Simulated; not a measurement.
Input:

```
CELL_PARAMETERS angstrom
      0.00000     2.79388     2.88114
      2.79388     0.00000     2.88114
      2.79388     2.79388     0.00000
ATOMIC_POSITIONS crystal
  Al 0.00000 0.00000 0.00000
  As 0.75000 0.75000 0.75000
```

Level of theory: r2SCAN with spin-orbit coupling, rigid bands (plane waves, PAW). Condition of this run: biaxial stress xx = yy = 2 GPa (compression positive) (the target of the relaxation). How the cell was made: cell and atoms relaxed with r2SCAN, then loaded as said.

What conductivity effective mass do dilute electrons have at 300 K?

0.39 (x), 0.39 (y), 0.26 (z) mₑ.

What conductivity effective mass do dilute holes have at 300 K?

0.47 (x), 0.47 (y), 0.66 (z) mₑ.

And the band gap?

1.58 eV at this level; semilocal functionals usually fall short of the measured gap.

Rigid bands, one relaxation time for all states, no polarons.
